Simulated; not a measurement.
Consider this model of liquid or glassy (it is in mid-quench) Al₂₈O₄₂Cu₂. The frame is taken from the quench, at a set temperature of 2175 K (mean kinetic temperature of the ramp that ends there 2349 K), run with the CHGNet potential and a short-range wall. O atoms were pushed apart under 1.9 Å during the dynamics, to hinder bonds among them. The volume is set by the preparation, not predicted. It is a model cell: composition and starting density were chosen by hand, and all elements were melted together. The stretch lasted under a few ps.

```
Al14CuO21
1.0
    9.23075     0.00000     0.00000
    0.00000     9.23075     0.00000
    0.00000     0.00000     9.23075
Al O Cu
28 42 2
Direct
  0.84890   0.03413   0.77745
  0.34703   0.36949   0.49243
  0.91592   0.89807   0.13533
  0.90026   0.90035   0.45314
  0.20728   0.90442   0.24619
  0.05617   0.64407   0.96272
  0.93848   0.31037   0.47013
  0.65127   0.85530   0.63017
  0.35462   0.72515   0.75766
  0.13589   0.90993   0.90947
  0.59426   0.25654   0.87226
  0.11900   0.63336   0.36137
  0.69478   0.57865   0.91859
  0.61290   0.89486   0.00801
  0.37999   0.99000   0.71997
  0.40297   0.81537   0.42346
  0.07595   0.57180   0.64638
  0.97169   0.19547   0.11571
  0.15796   0.19668   0.73858
  0.89431   0.38148   0.82309
  0.17755   0.13898   0.45027
  0.33136   0.40281   0.82000
  0.87637   0.47032   0.17832
  0.62796   0.04931   0.29575
  0.53919   0.35563   0.19892
  0.28620   0.16642   0.05920
  0.65185   0.52041   0.58157
  0.67463   0.70168   0.24630
  0.02662   0.71510   0.53409
  0.80840   0.82179   0.31378
  0.22276   0.01200   0.79264
  0.05815   0.36576   0.70204
  0.51178   0.41788   0.91370
  0.72746   0.36000   0.01029
  0.95118   0.30884   0.28728
  0.23321   0.53989   0.94289
  0.71662   0.92820   0.86055
  0.01599   0.09779   0.83634
  0.48387   0.12093   0.80890
  0.28075   0.19768   0.60305
  0.92251   0.59494   0.84090
  0.97883   0.35168   0.00040
  0.48127   0.20823   0.10776
  0.37328   0.41951   0.30610
  0.65295   0.66224   0.70539
  0.66440   0.23352   0.34222
  0.98474   0.09883   0.46877
  0.29973   0.02111   0.37103
  0.83519   0.48043   0.57283
  0.12699   0.12759   0.15107
  0.02929   0.91174   0.28627
  0.26750   0.96352   0.03768
  0.56803   0.66220   0.46027
  0.34753   0.85321   0.59679
  0.97106   0.83214   0.98016
  0.16568   0.47290   0.46839
  0.45950   0.82573   0.87305
  0.77006   0.22216   0.79041
  0.30678   0.54900   0.66648
  0.26664   0.73039   0.32370
  0.66416   0.50822   0.23110
  0.50802   0.40197   0.58381
  0.26501   0.25380   0.89829
  0.99554   0.61560   0.19162
  0.59948   0.92700   0.44798
  0.85806   0.91751   0.63338
  0.69522   0.71368   0.04521
  0.81142   0.06122   0.12521
  0.15037   0.75114   0.81027
  0.57080   0.88812   0.19578
  0.69381   0.20280   0.55868
  0.33412   0.57141   0.13779
```

The numbers are results of PBE, scalar-relativistic without spin-orbit coupling (plane waves to 420 eV, PAW), not measurements. Sampling: the zone centre alone; Fermi-Dirac width 0.1 eV; no spin polarisation.

Question: What static pressure (without the ions' kinetic part) does the frame have on this sampling and cutoff?

Answer: 2.83 GPa

Question: What forces act on the atoms?

Answer: 
```json
[
 {"atom": "Al1", "Fx": "0.07", "Fy": "1.24", "Fz": "1.65"},
 {"atom": "Al2", "Fx": "-0.12", "Fy": "3.24", "Fz": "-0.59"},
 {"atom": "Al3", "Fx": "-2.74", "Fy": "0.53", "Fz": "3.92"},
 {"atom": "Al4", "Fx": "4.00", "Fy": "-0.29", "Fz": "0.07"},
 {"atom": "Al5", "Fx": "1.33", "Fy": "2.87", "Fz": "-3.20"},
 {"atom": "Al6", "Fx": "2.16", "Fy": "-0.67", "Fz": "-0.14"},
 {"atom": "Al7", "Fx": "-0.99", "Fy": "0.58", "Fz": "1.78"},
 {"atom": "Al8", "Fx": "1.48", "Fy": "-2.00", "Fz": "0.91"},
 {"atom": "Al9", "Fx": "-2.64", "Fy": "-2.94", "Fz": "-0.05"},
 {"atom": "Al10", "Fx": "-1.15", "Fy": "1.26", "Fz": "-0.11"},
 {"atom": "Al11", "Fx": "1.40", "Fy": "-0.67", "Fz": "1.98"},
 {"atom": "Al12", "Fx": "-3.59", "Fy": "-2.13", "Fz": "1.82"},
 {"atom": "Al13", "Fx": "-0.82", "Fy": "-1.37", "Fz": "-2.11"},
 {"atom": "Al14", "Fx": "-2.18", "Fy": "-1.51", "Fz": "-1.64"},
 {"atom": "Al15", "Fx": "3.49", "Fy": "2.05", "Fz": "1.46"},
 {"atom": "Al16", "Fx": "4.54", "Fy": "-0.14", "Fz": "1.01"},
 {"atom": "Al17", "Fx": "0.92", "Fy": "-0.44", "Fz": "0.45"},
 {"atom": "Al18", "Fx": "-4.62", "Fy": "2.62", "Fz": "-0.66"},
 {"atom": "Al19", "Fx": "-2.92", "Fy": "-2.04", "Fz": "5.01"},
 {"atom": "Al20", "Fx": "1.16", "Fy": "-0.56", "Fz": "1.67"},
 {"atom": "Al21", "Fx": "-1.06", "Fy": "-1.44", "Fz": "-1.81"},
 {"atom": "Al22", "Fx": "1.50", "Fy": "5.68", "Fz": "1.48"},
 {"atom": "Al23", "Fx": "-1.36", "Fy": "-3.87", "Fz": "-1.12"},
 {"atom": "Al24", "Fx": "0.59", "Fy": "0.24", "Fz": "-0.78"},
 {"atom": "Al25", "Fx": "1.36", "Fy": "1.37", "Fz": "2.42"},
 {"atom": "Al26", "Fx": "1.96", "Fy": "-1.78", "Fz": "0.40"},
 {"atom": "Al27", "Fx": "-1.58", "Fy": "1.76", "Fz": "-2.13"},
 {"atom": "Al28", "Fx": "-2.04", "Fy": "0.35", "Fz": "1.71"},
 {"atom": "O29", "Fx": "0.45", "Fy": "0.37", "Fz": "-3.20"},
 {"atom": "O30", "Fx": "-1.38", "Fy": "-1.48", "Fz": "-1.87"},
 {"atom": "O31", "Fx": "0.88", "Fy": "1.43", "Fz": "-3.48"},
 {"atom": "O32", "Fx": "-0.73", "Fy": "-0.11", "Fz": "0.02"},
 {"atom": "O33", "Fx": "-2.31", "Fy": "2.84", "Fz": "-2.39"},
 {"atom": "O34", "Fx": "0.39", "Fy": "2.16", "Fz": "-0.01"},
 {"atom": "O35", "Fx": "-1.06", "Fy": "2.22", "Fz": "-2.31"},
 {"atom": "O36", "Fx": "0.11", "Fy": "0.35", "Fz": "1.72"},
 {"atom": "O37", "Fx": "0.40", "Fy": "1.10", "Fz": "-1.54"},
 {"atom": "O38", "Fx": "-2.69", "Fy": "0.16", "Fz": "0.82"},
 {"atom": "O39", "Fx": "1.19", "Fy": "-0.31", "Fz": "-1.21"},
 {"atom": "O40", "Fx": "1.54", "Fy": "1.11", "Fz": "-2.91"},
 {"atom": "O41", "Fx": "-2.22", "Fy": "-3.10", "Fz": "-0.67"},
 {"atom": "O42", "Fx": "0.64", "Fy": "0.64", "Fz": "1.08"},
 {"atom": "O43", "Fx": "-1.77", "Fy": "-2.47", "Fz": "-0.87"},
 {"atom": "O44", "Fx": "1.63", "Fy": "-1.00", "Fz": "-1.47"},
 {"atom": "O45", "Fx": "-0.03", "Fy": "0.65", "Fz": "3.28"},
 {"atom": "O46", "Fx": "-1.18", "Fy": "-1.08", "Fz": "0.22"},
 {"atom": "O47", "Fx": "1.14", "Fy": "1.79", "Fz": "1.06"},
 {"atom": "O48", "Fx": "0.89", "Fy": "-1.91", "Fz": "-0.70"},
 {"atom": "O49", "Fx": "1.62", "Fy": "-2.80", "Fz": "-0.82"},
 {"atom": "O50", "Fx": "2.56", "Fy": "0.25", "Fz": "2.01"},
 {"atom": "O51", "Fx": "1.29", "Fy": "-0.86", "Fz": "0.43"},
 {"atom": "O52", "Fx": "0.54", "Fy": "-2.21", "Fz": "3.31"},
 {"atom": "O53", "Fx": "-0.58", "Fy": "1.69", "Fz": "-2.22"},
 {"atom": "O54", "Fx": "0.68", "Fy": "-1.27", "Fz": "1.18"},
 {"atom": "O55", "Fx": "1.81", "Fy": "-0.95", "Fz": "-0.38"},
 {"atom": "O56", "Fx": "-2.12", "Fy": "-0.26", "Fz": "-0.53"},
 {"atom": "O57", "Fx": "0.35", "Fy": "0.65", "Fz": "-0.50"},
 {"atom": "O58", "Fx": "-0.24", "Fy": "0.09", "Fz": "-2.49"},
 {"atom": "O59", "Fx": "-0.59", "Fy": "0.03", "Fz": "2.22"},
 {"atom": "O60", "Fx": "1.73", "Fy": "1.95", "Fz": "-1.72"},
 {"atom": "O61", "Fx": "2.19", "Fy": "0.51", "Fz": "0.18"},
 {"atom": "O62", "Fx": "0.97", "Fy": "-2.32", "Fz": "0.76"},
 {"atom": "O63", "Fx": "-1.55", "Fy": "0.24", "Fz": "-1.09"},
 {"atom": "O64", "Fx": "1.18", "Fy": "0.26", "Fz": "-0.05"},
 {"atom": "O65", "Fx": "-1.10", "Fy": "1.53", "Fz": "2.58"},
 {"atom": "O66", "Fx": "-2.79", "Fy": "-0.98", "Fz": "-1.02"},
 {"atom": "O67", "Fx": "0.28", "Fy": "0.35", "Fz": "0.87"},
 {"atom": "O68", "Fx": "0.78", "Fy": "-0.14", "Fz": "0.27"},
 {"atom": "O69", "Fx": "1.29", "Fy": "-1.33", "Fz": "-0.66"},
 {"atom": "O70", "Fx": "-1.26", "Fy": "0.68", "Fz": "-0.62"},
 {"atom": "Cu71", "Fx": "-0.43", "Fy": "0.67", "Fz": "-0.14"},
 {"atom": "Cu72", "Fx": "-0.63", "Fy": "-1.06", "Fz": "-0.56"}
]
```
(forces in eV/Å)
